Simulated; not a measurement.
**Short convergence ladders for Ge (I4_1/amd, 2 atoms in the cell)**

```yaml
crystal:
  lattice:
    - [-2.56677, 2.56677, 1.39322]
    - [2.56677, -2.56677, 1.39322]
    - [2.56677, 2.56677, -1.39322]
  atoms:
    - { symbol: Ge, position: [0.25000, 0.75000, 0.50000] }
    - { symbol: Ge, position: [0.50000, 0.50000, 0.00000] }
```

Base method: LDA (PW92), default PAW files made with PBE (plane waves).

Base settings: basis.ecutwfc = 420 eV; kpoints.mp_grid.grid = 13 13 13; hamiltonian.xc = lda; hamiltonian.pseudopotentials = {kind: paw} (the program's default PAW files); scf.occupations.method = fermi_dirac; scf.occupations.width = 0.1 eV.

Core times come from one kind of shared machine, to one figure; runs under 30 s give none.

**The force threshold of a relaxation**

On Ge (Imma, 2 atoms in the cell): one atom moved by 0.15 angstrom.

In this ladder: relax = atoms.

The mesh stays at the base's, so the ladder's end is converged at best in this setting alone.

Only quantities that move along the ladder and can be compared are tabulated.

| relax.f_tol | free energy less the last step's (meV/atom) | largest force left (eV/Å) | relaxation steps |
|---|---|---|---|
| 0.2 eV/Å | 3.37 | 0.0875 | 2 |
| 0.1 eV/Å | 3.37 | 0.0875 | 2 |
| 0.05 eV/Å | 0.01 | 0.0043 | 3 |
| 0.03 eV/Å | 0.01 | 0.0044 | 3 |
| 0.02 eV/Å | 0.01 | 0.0044 | 3 |
| 0.01 eV/Å | 0.01 | 0.0045 | 4 |
| 0.005 eV/Å | 0.01 | 0.0046 | 4 |
| 0.002 eV/Å | 0.00 | 0.0001 | 4 |
| 0.001 eV/Å | 0.00 | 0.0001 | 4 |

Coarsest relax.f_tol that holds the largest force left within 0.02 eV/Å of the last step, with all finer ones: 0.05 eV/Å; the step before is off by 0.087 eV/Å.

Coarsest relax.f_tol that holds the free energy within 0.5 meV/atom of the last step, with all finer ones: 0.05 eV/Å; the step before is off by 3.4 meV/atom.

Two neighbours can agree and both be off: 0.2 eV/Å and 0.1 eV/Å differ by 0.00 meV/atom in the free energy, yet lie about 3.4 meV/atom from the last step.

**The size of a vacancy's supercell**

On Ge (I4_1/amd, 4 atoms in the cell), and larger cells.

Steps: 2 x 1 x 1 supercell, one Ge atom taken out, nothing relaxed; 2 x 2 x 1 supercell, one Ge atom taken out, nothing relaxed; and so on, with the mesh thinned in proportion.

Only quantities that move along the ladder and can be compared are tabulated.

| atoms | unrelaxed vacancy energy (eV) | core time / last (rough) |
|---|---|---|
| 4 | 1.135 | 0.7 |
| 8 | 1.112 | 1 |
| 16 | 1.167 | 1 |

Smallest size that holds the unrelaxed vacancy energy within 0.05 eV: not settled: the last two steps still differ by 0.054 eV, over half the tolerance, so the ladder does not show it.

On the base run: the starting cell comes from a database of computed structures (which also holds hypothetical and non-ambient phases and stackings), without a prior relaxation at this level. Its lattice was rescaled by up to half a per cent.

Keys are those of the program.
